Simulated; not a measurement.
## Bare Ti wire along [11-20], 9 atoms a period

These are PBE (plane waves to 420 eV, PAW) values and carry that method's errors. Mesh 1×1×22. No spin polarisation, so a magnetic state wasn't tested. One-dimensional cell, images about 11 Å apart. An idealised model, cut from the bulk lattice. Symmetry and one short period hold its shape; lower forms weren't sought. Buckling under compression is shut out by symmetry and the short period.

| Property | Value |
|---|---|
| period along the axis (9 atoms) | 2.935 Å |
| largest distance between nuclei across the axis | 6.19 Å |
| energy over the bulk Ti | +1114 meV/atom |
| PBE gap | none (under 0.01 eV) |
| work function (PBE) | 3.67 eV |
| axial stiffness dF/dε | 66 nN |

```yaml
crystal:
  lattice:
    - [17.00000, 0.00000, 0.00000]
    - [0.00000, 16.00000, 0.00000]
    - [0.00000, 0.00000, 2.93463]
  atoms:
    - { symbol: Ti, position: [0.36272, 0.36311, 0.00000] }
    - { symbol: Ti, position: [0.36272, 0.63689, 0.00000] }
    - { symbol: Ti, position: [0.34953, 0.50000, 0.50000] }
    - { symbol: Ti, position: [0.49151, 0.34845, 0.50000] }
    - { symbol: Ti, position: [0.49151, 0.65155, 0.50000] }
    - { symbol: Ti, position: [0.49191, 0.50000, 0.00000] }
    - { symbol: Ti, position: [0.62035, 0.36318, 0.00000] }
    - { symbol: Ti, position: [0.62035, 0.63682, 0.00000] }
    - { symbol: Ti, position: [0.63478, 0.50000, 0.50000] }
```
